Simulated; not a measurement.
Subject: the reaction energy. Reaction: MgO (rock salt) + Ba (bcc) → BaO (rock salt) + Mg (hcp). A negative value means that the right-hand side lies lower.

BaO (rock salt, Fm-3m), 2 atoms in the cell, k-point mesh 10×10×10 on the run's own vectors.
BaO is modelled in the cubic space group Fm-3m (No. 225), the rock salt structure, Pearson symbol cF8. Cell: a = b = c = 5.5730 Å, α = β = γ = 90.00°. Ba on 4a is coordinated by 6 O at 2.787 Å (octahedral). O on 4b is coordinated by 6 Ba at 2.787 Å (octahedral). (Neighbours: up to the widest gap in distance over summed covalent radii, below 1.35, at either atom; cation-cation and far metal-metal contacts left out.)
(The calculation used a cell of 2 atoms; values per cell refer to that cell.)

Mg (hcp, P6₃/mmc), 2 atoms in the cell, k-point mesh 24×24×12 on the run's own vectors. Conventional cell: a = b = 3.1945 Å, c = 5.1979 Å, α = β = 90.00°, γ = 120.00°.

MgO (rock salt, Fm-3m), 2 atoms in the cell, k-point mesh 14×14×14 on the run's own vectors.
```xyz
2
Lattice="0.0000 2.1272 2.1272 2.1272 0.0000 2.1272 2.1272 2.1272 0.0000" Properties=species:S:1:pos:R:3 pbc="T T T"
Mg     0.0000     0.0000     0.0000
O      2.1272     2.1272     2.1272
```

Ba (bcc, Im-3m), 1 atom in the cell, k-point mesh 18×18×18 on the run's own vectors. Conventional cell: a = 5.0280 Å, b = 5.0280 Å, c = 5.0280 Å, α = 90.00°, β = 90.00°, γ = 90.00°.

Plane-wave PAW calculations with the program, its PAW set soft_1, cutoff 420 eV, 500 eV for r2SCAN. The structures are at rest with PBE; other levels are single points on them, but for the rows marked own geometry. HSE06 runs on coarser k-point meshes, mended by the PBE difference between the two meshes. Some cells are metallic or hold partly filled levels, where a hybrid on a coarse mesh is less sure. Neutral cells; Fermi-Dirac smearing of at most 0.10 eV in the solids, energies taken to zero width. The lattices are those relaxed with PBE, so at other levels the solids can be strained, which adds to the spread. A dispersion term (D3(BJ), or D4 for r2SCAN) was computed beside these levels and is taken off wherever the name lacks it. Space groups of crystals are read within 0.01 Å. Static lattices, no vibrational contributions. Spin-orbit coupling is left out.

Q: Give the value at the level PBE.

A: 0.33 eV, for MgO (rock salt) + Ba (bcc) → BaO (rock salt) + Mg (hcp).

Q: How does the value move with the functional?

A: 
```tsv
Method	value (eV)	less PBE
PBE+D3(BJ)	0.36	0.03
HSE06+D3(BJ)	0.41	0.08
r2SCAN (own geometry)	0.41	0.08
```

The levels shown span 0.08 eV, from PBE (0.33) to HSE06+D3(BJ) (0.41).
